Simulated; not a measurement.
# A computed series for TiN: point defects

The parent structure is a 16-atom supercell of TiN in the rock salt structure (space group Fm-3m, No. 225) at its relaxed geometry.

```
TiN
1.0
    0.00000     4.24674     4.24674
    4.24674     0.00000     4.24674
    4.24674     4.24674     0.00000
N Ti
8 8
Direct
  0.00000   0.00000   0.00000
  0.00000   0.00000   0.50000
  0.00000   0.50000   0.00000
  0.00000   0.50000   0.50000
  0.50000   0.00000   0.00000
  0.50000   0.00000   0.50000
  0.50000   0.50000   0.00000
  0.50000   0.50000   0.50000
  0.25000   0.25000   0.25000
  0.25000   0.25000   0.75000
  0.25000   0.75000   0.25000
  0.25000   0.75000   0.75000
  0.75000   0.25000   0.25000
  0.75000   0.25000   0.75000
  0.75000   0.75000   0.25000
  0.75000   0.75000   0.75000
```

One neutral defect a cell, atoms relaxed at fixed cell.

Method: PBE, spin-orbit coupling left out, earlier PAW set.

| change | pressure | largest displacement of a host atom from its site in the perfect cell |
|---|---|---|
| perfect supercell | 0.0 GPa | – |
| Ti on a N site (antisite) | 25.2 GPa | 0.34 Å |
| H interstitial (started 1.50 Å from the nearest host atom), symmetric start | 6.3 GPa | 0.22 Å |
| Ti interstitial (started 1.66 Å from the nearest host atom) | … | … |
| Hf on a Ti site, symmetric start | 9.4 GPa | 0.04 Å |

What belongs in the blanks?


- Ti interstitial (started 1.66 Å from the nearest host atom), pressure: 39.6 GPa
- Ti interstitial (started 1.66 Å from the nearest host atom), largest displacement of a host atom from its site in the perfect cell: 0.48 Å

In so small a cell the defect repeats every few ångströms: this is an ordered compound, not a dilute defect. Defects with a symmetric start kept the site's symmetry and may sit on a saddle; the others started slightly shaken. The final runs are not spin-polarised. An odd electron count without spin: Ti9N7 and Ti8HN8.
